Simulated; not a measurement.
The parent structure is SrTe in the rock salt structure (space group Fm-3m, No. 225).

```cif
data_Sr4Te4
_chemical_formula_sum 'Sr4 Te4'
_space_group_name_H-M_alt 'Fm-3m'
_space_group_IT_number 225
_space_group_name_Hall '-F 4 2 3'
_cell_length_a 6.60667
_cell_length_b 6.60667
_cell_length_c 6.60667
_cell_angle_alpha 90.000
_cell_angle_beta 90.000
_cell_angle_gamma 90.000
loop_
_atom_site_label
_atom_site_type_symbol
_atom_site_symmetry_multiplicity
_atom_site_Wyckoff_symbol
_atom_site_fract_x
_atom_site_fract_y
_atom_site_fract_z
_atom_site_occupancy
Sr1 Sr 4 a 0.00000 0.00000 0.00000 1
Te1 Te 4 b 0.50000 0.50000 0.50000 1
```
(The calculation used a cell of 2 atoms; values per cell refer to that cell.)

Levels (PAW): PBEsol (420 eV, no spin-orbit coupling); HSE06 (420 eV, without spin-orbit coupling).

The geometry is relaxed with PBEsol.

| Property | Value |
|---|---|
| PBEsol lowest conduction level above the VBM at special points | X 1.57 eV; U 2.71 eV; K 2.71 eV; Γ 2.82 eV |

Question: What does HSE06 give at this geometry for the lowest conduction level above the VBM at special points?

Answer: The lowest conduction level above the VBM at special points becomes X 2.37 eV; U 3.58 eV; K 3.58 eV; Γ 3.82 eV (PBEsol: X 1.57 eV; U 2.71 eV; K 2.71 eV; Γ 2.82 eV).

Single points use the geometry relaxed with PBEsol. HSE06 was sampled on its mesh, a few special points and the semilocal edge points, so its gap is an upper bound. The levels and masses belong to the bands next to the band gap. Stability against distortions was not tested.
